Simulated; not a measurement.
A computed series for CsSnI3: response to strain

Take CsSnI3 in the cubic perovskite structure (space group Pm-3m, No. 221) as the base.

```yaml
crystal:
  lattice:
    - [6.03051, 0.00000, 0.00000]
    - [0.00000, 6.03051, 0.00000]
    - [0.00000, 0.00000, 6.03051]
  atoms:
    - { symbol: Cs, position: [0.00000, 0.00000, 0.00000] }
    - { symbol: Sn, position: [0.50000, 0.50000, 0.50000] }
    - { symbol: I, position: [0.50000, 0.00000, 0.50000] }
    - { symbol: I, position: [0.00000, 0.50000, 0.50000] }
    - { symbol: I, position: [0.50000, 0.50000, 0.00000] }
```

Cartesian axes are those of the cell as printed.

Strains are applied to the cell and any free atomic positions relax; under biaxial strain the out-of-plane vector relaxes too.

Level of theory: LDA, PAW, cutoff 420 eV, no SOC.

Notes on the quantities. energy relative to the base: free energy F; pressure: mean of the normal stresses, compression positive.

```tsv
variant	energy relative to the base	pressure	volume per atom
base	0 meV/atom	0.0 GPa	43.86 Å³
biaxial strain −2.50 %, plane normal [111], relaxed out of plane	+3.8 meV/atom	0.4 GPa	43.13 Å³
biaxial strain −2.00 %, plane normal [111], relaxed out of plane	+2.4 meV/atom	0.3 GPa	43.28 Å³
biaxial strain −1.50 %, plane normal [111], relaxed out of plane	+1.3 meV/atom	0.2 GPa	43.42 Å³
biaxial strain −1.00 %, plane normal [111], relaxed out of plane	+0.6 meV/atom	0.1 GPa	43.57 Å³
biaxial strain −0.50 %, plane normal [111], relaxed out of plane	+0.1 meV/atom	0.1 GPa	43.72 Å³
```

Whether these cells are dynamically stable was not tested. All final runs are without spin polarisation. Many cubic perovskites are stable only at high temperature; tilts and polar distortions were not tested.
